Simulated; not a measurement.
LaSiO (model structure, started from the ZrSiS type, P4/nmm, No. 129, 6 atoms in the cell)

Level of theory: PBEsol (PAW).

Run with plane-wave cutoff 520 eV, 16×16×8 k mesh (along the axes of the cell as run), Fermi–Dirac smearing 0.05 eV, scalar-relativistic PAW data made under PBE.

Cell (relaxed at this level):

```
CELL_PARAMETERS angstrom
      3.48500     0.00000     0.00000
      0.00000     3.48500     0.00000
      0.00000     0.00000     8.56486
ATOMIC_POSITIONS crystal
  La 0.00000 0.50000 0.67316
  La 0.50000 0.00000 0.32684
  Si 0.00000 0.00000 0.00000
  Si 0.50000 0.50000 0.00000
  O  0.50000 0.00000 0.60985
  O  0.00000 0.50000 0.39015
```

```
Quantity          Value
--------  -------------
band gap  zero (no gap)
```

Note: the relaxation could raise the start's symmetry but not lower it, so the cell can be a saddle point.

Spin–orbit coupling is not included; it can open a gap where bands touch, and shift volumes and moduli.

A model structure was made by putting elements into a prototype or built by hand; it is no filed structure, need not be a known phase, and can be a saddle point held by its symmetry.
